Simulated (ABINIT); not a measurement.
# Parameter sweep on SiO2 (P4_12_12, 12 atoms in the cell)

```
SiO2
1.0
    4.95421     0.00000     0.00000
    0.00000     4.95421     0.00000
    0.00000     0.00000     6.88054
Si O
4 8
Direct
  0.69866   0.69866   0.50000
  0.80134   0.19866   0.75000
  0.30134   0.30134   0.00000
  0.19866   0.80134   0.25000
  0.89357   0.76139   0.32011
  0.73861   0.39357   0.57011
  0.10643   0.23861   0.82011
  0.26139   0.60643   0.07011
  0.39357   0.73861   0.42989
  0.23861   0.10643   0.17989
  0.60643   0.26139   0.92989
  0.76139   0.89357   0.67989
```

Base run A: PBE, norm-conserving pseudopotentials (PseudoDojo nc-sr-05 PBE standard) (ABINIT), self-consistent single point.

Its settings: pseudos = [Si.upf, O.upf]; ecut = 1143 eV; occopt = 1; ngkpt = 3 3 2; nshiftk = 1; shiftk = 0 0 0; potentials = PseudoDojo nc-sr-05 PBE standard; nband = 34; kptopt = 1; nstep = 60; tolvrs = 1e-11.

The starting cell comes from a database of computed structures (which also holds hypothetical and non-ambient phases and stackings), without a prior relaxation at this level. Its lattice was rescaled by a random factor within 2.5 % of one. In the base run, with a pressure of about 8 GPa the cell is away from its equilibrium volume at this level.

ΔF is the free energy per atom less that of run A. 

Run A gave: pressure (GPa) 8.45; largest force (eV/Å) 0.501; gap on the mesh (eV) 5.889.

Runs:
- B: lattice scaled by 0.97
- C: lattice scaled by 0.97; ecut: 1143 eV → 680 eV
- D: lattice scaled by 0.985
- E: lattice scaled by 0.985; ecut: 1143 eV → 680 eV
- F: lattice scaled by 1.015
- G: lattice scaled by 1.015; ecut: 1143 eV → 680 eV
- H: lattice scaled by 1.03
- I: lattice scaled by 1.03; ecut: 1143 eV → 680 eV
- J: ecut: 1143 eV → 680 eV

What does run C change against A?

The free energy rises by 569 meV/atom, the pressure goes from 8.45 to 2.74 GPa, the largest force goes from 0.501 to 1.768 eV/Å and the gap on the mesh goes from 5.889 to 6.269 eV.

What does run J change against A?

The free energy rises by 424 meV/atom, the pressure goes from 8.45 to -15.71 GPa, the largest force goes from 0.501 to 0.529 eV/Å and the gap on the mesh goes from 5.889 to 5.825 eV. The drop in pressure is an artefact: 680 eV is far from converged for these potentials, and the stress at a fixed low cutoff holds a large negative Pulay term. This holds for all runs at 680 eV, C among them. The energies show it: from J to G the energy still falls as the lattice expands, though the printed pressure of J is negative.

```
run  ΔF (meV/atom)  pressure (GPa)  largest force (eV/Å)  gap on the mesh (eV)
---  -------------  --------------  --------------------  --------------------
A             0.00            8.45                 0.501                 5.889
B            140.0           29.48                 1.707                 6.329
C            568.7            2.74                 1.768                 6.269
D             51.0           18.01                 1.062                 6.124
E            477.6           -7.40                 1.107                 6.070
F            -17.6            0.53                 0.066                 5.619
G            405.2          -22.49                 0.080                 5.549
H             -5.9           -5.99                 0.394                 5.312
I            420.5          -28.15                 0.385                 5.247
J            424.3          -15.71                 0.529                 5.825
```
